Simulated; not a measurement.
ZnSe (F-43m), the program with PBEsol with spin-orbit coupling, rigid bands: Condition of this run: hydrostatic pressure -2 GPa (the target of the relaxation). band gap 0.98 eV, N_c = 6.68e17 cm⁻³ and N_v = 2.68e19 cm⁻³ at 300 K, conductivity masses of 0.0934 mₑ (electrons) and 0.691 mₑ (holes). Take k_BT = 0.02585 eV.

**Question.** Find the intrinsic carrier density and the intrinsic Fermi level.

**Answer.** n_i = √(N_c N_v) exp(−E_g/2k_BT) = 4.23e18 × exp(−18.95) = 2.5e10 cm⁻³. The level lies (k_BT/2) ln(N_v/N_c) = 48 meV from mid-gap (positive towards the conduction band). Each 0.1 eV added to the gap lowers n_i by a factor of 6.9.

**Question.** What built-in voltage has an abrupt junction with N_A = 1e16 and N_D = 1e17 cm⁻³, all dopants ionised?

**Answer.** V_bi = E_g/e − (k_BT/e) ln(N_c N_v/(N_A N_D)) = 0.98 − 0.02585 × 9.79 = 0.73 V. It follows the computed gap one for one.

**Question.** What thermal injection velocity √(2k_BT/πm) limits a ballistic channel?

**Answer.** 1.76e7 cm/s for electrons and 6.47e6 cm/s for holes, a ratio of √(m_h/m_e) = 2.72, for dilute carriers.

Rigid, parabolic bands with the computed gap, which PBEsol puts far below the measured one, so real ZnSe has a far lower n_i and a higher V_bi; masses take one relaxation time for all states.
